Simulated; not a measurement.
The parent structure is Mg₂Ge in the anti-fluorite structure (space group Fm-3m, No. 225; a = 6.4212 Å). Axes: x, y, z lie along the cube axes.

One thing is altered: a pure shear with ε_xy = ε_yx = 0.0057; the atoms relax in the strained cell.

Level of theory: PBE, no SOC.

Question: Give the band edges at the high-symmetry points of the new zone, measured from its valence-band maximum.

Answer: 
```tsv
point	valence edge (eV)	conduction edge (eV)
Γ	0.00	0.91
X	-1.96	0.12
F₂	-1.72	0.62
Σ₀	-1.72	0.62
Y₀	-1.64	0.73
U₀	-1.64	0.73
R	-0.77	0.87
W	-2.69	2.74
S	-0.73	0.94
T	-2.01	0.13
```

The gap is 0.12 eV, indirect, Γ → X.

Whether these cells are dynamically stable was not tested. A zero or small gap of Mg2Ge can be the functional's error rather than a property of the material. Labels are those of the standard path for the cell's own space group.
